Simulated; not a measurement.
# NH2 on the 1x1 (111) surface of fcc Ag, one in a 2x2 cell, started at the site 'bridge Ag-Ag (span 2.9 Å)'

All values below come from PBE (plane waves to 420 eV, PAW).

Slab: 19 atoms, 7.1 Å thick at the start under the adsorbate (thin: gaps and levels are the slab's own); k 6x6x1, smearing 0.1 eV, dipole-corrected; 8 atoms held, the rest relaxed; held to the start's symmetry, so lower structures may exist; spin-polarised, no spin-orbit, no U, no dispersion correction. The starting moment vanished. At the end it is bonded to 2 Ag. In PBE it is, or lies within 0.03 eV of, the lowest of the starts that converged.

The adsorption energy against NH3(g) − ½ H2(g) is 0.95 eV and the work function of the top face comes out as 3.86 eV. The change of the work function is -0.58 eV and the change of the step from the bottom to the top vacuum level, against the clean slab is -0.60 eV. The energy released by relaxation comes out as 0.28 eV and the height of the binding atom over the mean of the host atoms within 0.3 Å of the top one is 176.7 pm. The magnetic moment of the cell is 0.00 μB and the nearest host atoms of the binding atom comes out as Ag at 2.23 Å, Ag at 2.23 Å, Ag at 3.16 Å. The largest move of a host atom is 0.14 Å and the cost comes out as around 50 core-minutes (rough).

A negative adsorption energy means that the adsorbate is more stable on the surface than in its reference.
